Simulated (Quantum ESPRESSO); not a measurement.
## Quantum ESPRESSO run on zinc-blende GaN (R3m through a displaced atom, 2 atoms in the cell): self-consistent single point

Level of theory: PBE, PseudoDojo standard norm-conserving (PBE) pseudopotentials (plane waves; Quantum ESPRESSO 7.5).

The input file:

```fortran
&control
    calculation = 'scf'
    prefix = 'gan'
    outdir = './work'
    pseudo_dir = './'
    verbosity = 'high'
    tprnfor = .true.
    tstress = .true.
/
&system
    ibrav = 0
    nat = 2
    ntyp = 2
    ecutwfc = 85
    occupations = 'smearing'
    smearing = 'fd'
    degauss = 0.00147
/
&electrons
    conv_thr = 1.0d-9
    mixing_beta = 0.7
/
ATOMIC_SPECIES
Ga    69.7230  Ga.upf
N     14.0070  N.upf
CELL_PARAMETERS angstrom
   0.0000000000     2.2487000000     2.2487000000
   2.2487000000     0.0000000000     2.2487000000
   2.2487000000     2.2487000000     0.0000000000
ATOMIC_POSITIONS crystal
Ga    0.0064190000    0.0064190000    0.0064190000
N     0.2500000000    0.2500000000    0.2500000000
K_POINTS automatic
5 5 5  0 0 0
```

Output (repeated stretches shortened):

```
     Message from routine setup:
     using ibrav=0 with symmetry is DISCOURAGED, use correct ibrav instead
     G-vector sticks info
     --------------------
     sticks:   dense  smooth     PW     G-vecs:    dense   smooth      PW
     Sum         847     847    253                16361    16361    2685

     bravais-lattice index     =            0
     lattice parameter (alat)  =       6.0096  a.u.
     unit-cell volume          =     153.4692 (a.u.)^3
     number of atoms/cell      =            2
     number of atomic types    =            2
     number of electrons       =        18.00
     number of Kohn-Sham states=           13
     kinetic-energy cutoff     =      85.0000  Ry
     charge density cutoff     =     340.0000  Ry
     scf convergence threshold =      1.0E-09
     mixing beta               =       0.7000
     number of iterations used =            8  plain     mixing
     Exchange-correlation= PBE
                           (   1   4   3   4   0   0   0)

     crystal axes: (cart. coord. in units of alat)
               a(1) = (   0.000000   0.707107   0.707107 )
               a(2) = (   0.707107   0.000000   0.707107 )
               a(3) = (   0.707107   0.707107   0.000000 )

     reciprocal axes: (cart. coord. in units 2 pi/alat)
               b(1) = ( -0.707107  0.707107  0.707107 )
               b(2) = (  0.707107 -0.707107  0.707107 )
               b(3) = (  0.707107  0.707107 -0.707107 )

     ./Ga.upf
     Pseudo is Norm-conserving + core correction, Zval = 13.0
     Using radial grid of 1902 points,  6 beta functions with:

     ./N.upf
     Pseudo is Norm-conserving + core correction, Zval =  5.0
     Using radial grid of 1058 points,  4 beta functions with:

     atomic species   valence    mass     pseudopotential
     Ga               13.00    69.72300     Ga( 1.00)
     N                 5.00    14.00700     N ( 1.00)

      6 Sym. Ops. (no inversion) found

   Cartesian axes

     site n.     atom                  positions (alat units)
         1        Ga     tau(   1) = (   0.0090778   0.0090778   0.0090778  )
         2        N      tau(   2) = (   0.3535534   0.3535534   0.3535534  )

   Crystallographic axes

     site n.     atom                  positions (cryst. coord.)
         1        Ga     tau(   1) = (  0.0064190  0.0064190  0.0064190  )
         2        N      tau(   2) = (  0.2500000  0.2500000  0.2500000  )

     number of k points=    19  Fermi-Dirac smearing, width (Ry)=  0.0015
                       cart. coord. in units 2pi/alat
        k(    1) = (   0.0000000   0.0000000   0.0000000), wk =   0.0160000
        k(    2) = (   0.1414214   0.1414214  -0.1414214), wk =   0.0960000
        k(    3) = (   0.2828427   0.2828427  -0.2828427), wk =   0.0960000
   [... 16 lines left out ...]

     Dense  grid:    16361 G-vectors     FFT dimensions: (  36,  36,  36)

     Initial potential from superposition of free atoms

     starting charge      17.9973, renormalised to      18.0000

     Self-consistent Calculation

     iteration #  1     ecut=    85.00 Ry     beta= 0.70
     Davidson diagonalization with overlap

---- Real-time Memory Report at c_bands before calling an iterative solver
            55 MiB given to the printing process from OS
            24 MiB allocation reported by mallinfo(arena+hblkhd)
------------------
     ethr =  1.00E-02,  avg # of iterations =  3.7

     total energy              =    -173.51565622 Ry
     estimated scf accuracy    <       0.52548130 Ry

     iteration #  2     ecut=    85.00 Ry     beta= 0.70
     Davidson diagonalization with overlap

---- Real-time Memory Report at c_bands before calling an iterative solver
            61 MiB given to the printing process from OS
            29 MiB allocation reported by mallinfo(arena+hblkhd)
------------------
     ethr =  2.92E-03,  avg # of iterations =  2.1

     total energy              =    -173.66680031 Ry
     estimated scf accuracy    <       0.49388931 Ry

     iteration #  3     ecut=    85.00 Ry     beta= 0.70
     Davidson diagonalization with overlap

---- Real-time Memory Report at c_bands before calling an iterative solver
            61 MiB given to the printing process from OS
            29 MiB allocation reported by mallinfo(arena+hblkhd)
------------------
     ethr =  2.74E-03,  avg # of iterations =  2.0

     total energy              =    -173.75577117 Ry
     estimated scf accuracy    <       0.00220783 Ry

   [... 6 blocks of this kind left out ...]

     iteration # 10     ecut=    85.00 Ry     beta= 0.70
     Davidson diagonalization with overlap

---- Real-time Memory Report at c_bands before calling an iterative solver
            67 MiB given to the printing process from OS
            33 MiB allocation reported by mallinfo(arena+hblkhd)
------------------
     ethr =  7.11E-11,  avg # of iterations =  2.1

     total energy              =    -173.75667142 Ry
     estimated scf accuracy    <          6.6E-09 Ry

     iteration # 11     ecut=    85.00 Ry     beta= 0.70
     Davidson diagonalization with overlap

---- Real-time Memory Report at c_bands before calling an iterative solver
            67 MiB given to the printing process from OS
            33 MiB allocation reported by mallinfo(arena+hblkhd)
------------------
     ethr =  3.69E-11,  avg # of iterations =  2.0

     End of self-consistent calculation

          k = 0.0000 0.0000 0.0000 (  2085 PWs)   bands (ev):

    -5.2662  -2.9093  -2.8687  -2.8687  -2.5716  -2.5716  10.5837  10.7651
    10.7651  12.5032  21.0477  21.0477  21.2062

     occupation numbers
     1.0000   1.0000   1.0000   1.0000   1.0000   1.0000   1.0000   1.0000
     1.0000   0.0000   0.0000   0.0000   0.0000

          k = 0.1414 0.1414-0.1414 (  2024 PWs)   bands (ev):

    -4.8897  -2.8629  -2.8306  -2.6534  -2.5713  -2.5690   7.8314  10.2257
    10.4234  14.4338  19.7626  21.3616  21.6855

     occupation numbers
     1.0000   1.0000   1.0000   1.0000   1.0000   1.0000   1.0000   1.0000
     1.0000   0.0000   0.0000   0.0000   0.0000

   [... 17 blocks of this kind left out ...]

     the Fermi energy is    11.3546 ev

!    total energy              =    -173.75667142 Ry
     estimated scf accuracy    <          4.6E-11 Ry
     smearing contrib. (-TS)   =      -0.00000000 Ry
     internal energy E=F+TS    =    -173.75667142 Ry

     The total energy is F=E-TS. E is the sum of the following terms:
     one-electron contribution =     -52.27135810 Ry
     hartree contribution      =      43.56736416 Ry
     xc contribution           =     -48.14637834 Ry
     ewald contribution        =    -116.90629914 Ry

     convergence has been achieved in  11 iterations

     Forces acting on atoms (cartesian axes, Ry/au):

     atom    1 type  1   force =    -0.01623621   -0.01623621   -0.01623621
     atom    2 type  2   force =     0.01623621    0.01623621    0.01623621

     Total force =     0.039770     Total SCF correction =     0.000004

          total   stress  (Ry/bohr**3)                   (kbar)     P=       66.77
   0.00045392   0.00014180   0.00014180           66.77       20.86       20.86
   0.00014180   0.00045392   0.00014180           20.86       66.77       20.86
   0.00014180   0.00014180   0.00045392           20.86       20.86       66.77

   JOB DONE.
```

The run converged in 11 iterations.

The starting cell has typed, rounded lattice constants, without a prior relaxation at this level. Its lattice was rescaled by up to half a per cent. The Ga atom was moved a little off its site on purpose, which lowers the cubic symmetry of zinc blende to R3m. Zinc blende is a metastable phase of GaN; the ground state is wurtzite. With a pressure of about 7 GPa the cell is away from its equilibrium volume at this level.
